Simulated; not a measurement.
Consider a 54-atom cell of (Al,Ga)As started in the zinc blende structure, site fractions Al 0.926, Ga 0.074, short-range order +0.01 among the nearest mixed sites of the first mixed sublattice (0 is random, a negative value favours unlike neighbours), space group Imm2 at the start (the shifted k-point mesh shears the relaxed cell slightly, to Cm, an artefact that the end members share). Its start:

```xyz
54
Lattice="0.0000 8.5976 8.5976 8.5976 0.0000 8.5976 8.5976 8.5976 0.0000" Properties=species:S:1:pos:R:3 pbc="T T T"
Ga     0.0004    -0.0008     0.0004
Al     2.8650     2.8650    -0.0002
Al     5.7326     5.7328    -0.0009
Al     2.8659    -0.0006     2.8659
Al     5.7319     2.8650     2.8667
Al     8.5979     5.7325     2.8653
Ga     5.7313    -0.0008     5.7313
Al     8.5986     2.8649     5.7308
Al    11.4640     5.7325     5.7315
Al    -0.0002     2.8650     2.8650
Al     2.8659     5.7316     2.8659
Al     5.7325     8.5979     2.8646
Al     2.8667     2.8650     5.7319
Al     5.7318     5.7310     5.7318
Al     8.5984     8.5976     5.7310
Al     5.7308     2.8649     8.5986
Al     8.5976     5.7310     8.5976
Al    11.4648     8.5979     8.5969
Al    -0.0009     5.7328     5.7326
Al     2.8646     8.5979     5.7325
Al     5.7318    11.4641     5.7318
Al     2.8653     5.7325     8.5979
Al     5.7310     8.5976     8.5984
Al     8.5976    11.4641     8.5976
Al     5.7315     5.7325    11.4640
Al     8.5969     8.5979    11.4648
Al    11.4635    11.4634    11.4635
As     1.4391     1.4402     1.4391
As     4.2983     4.2988     1.4335
As     7.1579     7.1589     1.4394
As     4.2927     1.4402     4.2927
As     7.1639     4.2986     4.2995
As    10.0300     7.1653     4.2994
As     7.1647     1.4473     7.1647
As    10.0298     4.2986     7.1655
As    12.8900     7.1589     7.1715
As     1.4335     4.2988     4.2983
As     4.2991     7.1644     4.2991
As     7.1649    10.0299     4.2991
As     4.2995     4.2986     7.1639
As     7.1647     7.1651     7.1647
As    10.0303    10.0299     7.1645
As     7.1655     4.2986    10.0298
As    10.0303     7.1644    10.0303
As    12.8970    10.0299    10.0300
As     1.4394     7.1589     7.1579
As     4.2991    10.0299     7.1649
As     7.1647    12.8962     7.1647
As     4.2994     7.1653    10.0300
As     7.1645    10.0299    10.0303
As    10.0302    12.8964    10.0302
As     7.1715     7.1589    12.8900
As    10.0300    10.0299    12.8970
As    12.8968    12.8964    12.8968
```

The mixing enthalpy is taken against the end members in the zinc blende type, relaxed in the same cell and mesh.

All values below come from PBE (plane waves to 420 eV, PAW). Scalar-relativistic, without spin–orbit coupling; PBE gaps are too small against experiment. Its k-point mesh 2×2×2 shifted by 0.5, 0.5, 0.5, Fermi–Dirac width 0.01 eV.

```json
[
 {"end member": "AlAs", "weight": "0.926", "volume per atom (Å³)": "23.50", "PBE gap (eV)": "1.48"},
 {"end member": "GaAs", "weight": "0.074", "volume per atom (Å³)": "23.72", "PBE gap (eV)": "0.14"}
]
```

### Question
Predict the alloy's volume, bond lengths, mixing enthalpy and gap.

### Answer
volume per atom: 23.51 Å³
Al–As bonds (within 1.22 times the sum of covalent radii): 2.480 Å on average, from 2.478 to 2.482 (100)
As–Ga bonds (within 1.22 times the sum of covalent radii): 2.489 Å on average, from 2.487 to 2.491 (8)
mixing enthalpy per site of the mixed sublattice: 2 meV
departure of the mean lattice parameter from Vegard's line: under 0.15 %, inside the noise of the relaxations
PBE gap over the mesh and listed points off it: 1.47 eV
